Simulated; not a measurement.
```
CELL_PARAMETERS angstrom
      2.45993     0.00000     0.00000
     -1.22996     2.13036     0.00000
      0.00000     0.00000     4.95923
ATOMIC_POSITIONS crystal
  B  0.33333 0.66667 0.25000
  B  0.66667 0.33333 0.75000
  N  0.33333 0.66667 0.75000
  N  0.66667 0.33333 0.25000
```

No spin polarisation.

Computed with an electronic-structure code, PBEsol-D3(BJ), PAW, cutoff 420 eV, scalar-relativistic without spin-orbit coupling, earlier PAW set. Γ-centred 15×15×5 mesh, Fermi–Dirac width 0.05 eV.

### Question
Predict the gap character, band gap and smallest direct gap.

### Answer
```json
{
  "gap_character": "indirect, K–Γ (30 % along) → L–M (38 % along)",
  "band_gap": "3.65 eV",
  "smallest_direct_gap": "4.34 eV"
}
```

From pressure 30 GPa on, the axis ratios lie over 15 % from the base's, so the cell there is far from its starting form. Load acts through the strain it causes; cell and atoms are relaxed under it. Whether these cells are dynamically stable was not tested. Competing high-pressure phases were not computed. The cell was made from BN in the h-BN type structure (space group P6_3/mmc, No. 194; layered, stacked along the Cartesian z axis) by this change: pressure 30 GPa.
